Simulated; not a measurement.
Start of a relaxation of (Si)7/(ZnS)7 zinc blende (110) superlattice on Si -3.0%:

```
CELL_PARAMETERS angstrom
      3.75297     0.00000     0.00000
      0.00000     5.30333     0.00000
      0.00000     0.00000    27.56787
ATOMIC_POSITIONS crystal
  Si 0.00000 0.00000 0.00000
  Si 0.50000 0.25000 0.00000
  Si 0.50000 0.50000 0.07165
  Si 0.00000 0.75000 0.07165
  Si 0.00000 0.00000 0.14329
  Si 0.50000 0.25000 0.14329
  Si 0.50000 0.50000 0.21494
  Si 0.00000 0.75000 0.21494
  Si 0.00000 0.00000 0.28659
  Si 0.50000 0.25000 0.28659
  Si 0.50000 0.50000 0.35823
  Si 0.00000 0.75000 0.35823
  Si 0.00000 0.00000 0.42988
  Si 0.50000 0.25000 0.42988
  Zn 0.50000 0.50000 0.50131
  S  0.00000 0.75000 0.50131
  Zn 0.00000 0.00000 0.57252
  S  0.50000 0.25000 0.57252
  Zn 0.50000 0.50000 0.64373
  S  0.00000 0.75000 0.64373
  Zn 0.00000 0.00000 0.71494
  S  0.50000 0.25000 0.71494
  Zn 0.50000 0.50000 0.78615
  S  0.00000 0.75000 0.78615
  Zn 0.00000 0.00000 0.85736
  S  0.50000 0.25000 0.85736
  Zn 0.50000 0.50000 0.92857
  S  0.00000 0.75000 0.92857
```

These are PBE (plane waves to 420 eV, PAW) values and carry that method's errors. No spin–orbit coupling. Its k-point mesh 6×5×1, Fermi–Dirac width 0.01 eV.

Held fixed: cell quantities a, b, angles; free forces relaxed under 0.02 eV/Å.

Problem. What does it relax into, and how much energy is released?

Solution. The energy falls by 0.547 eV, and the end has space group Pmm2, which the start had and the run cannot lower.

```
CELL_PARAMETERS angstrom
      3.75297     0.00000     0.00000
      0.00000     5.30333     0.00000
      0.00000     0.00000    27.54293
ATOMIC_POSITIONS crystal
  Si 0.00000 0.97832 0.00171
  Si 0.50000 0.23283 0.00001
  Si 0.50000 0.45665 0.07297
  Si 0.00000 0.71362 0.07102
  Si 0.00000 0.95809 0.14299
  Si 0.50000 0.21505 0.14396
  Si 0.50000 0.45780 0.21494
  Si 0.00000 0.71492 0.21494
  Si 0.00000 0.95809 0.28689
  Si 0.50000 0.21505 0.28592
  Si 0.50000 0.45665 0.35691
  Si 0.00000 0.71362 0.35886
  Si 0.00000 0.97832 0.42817
  Si 0.50000 0.23283 0.42987
  Zn 0.50000 0.50381 0.49748
  S  0.00000 0.78029 0.50067
  Zn 0.00000 0.03859 0.57211
  S  0.50000 0.29424 0.57313
  Zn 0.50000 0.53508 0.64403
  S  0.00000 0.79353 0.64328
  Zn 0.00000 0.03437 0.71494
  S  0.50000 0.29275 0.71494
  Zn 0.50000 0.53508 0.78585
  S  0.00000 0.79353 0.78660
  Zn 0.00000 0.03859 0.85777
  S  0.50000 0.29424 0.85675
  Zn 0.50000 0.50381 0.93240
  S  0.00000 0.78029 0.92921
```
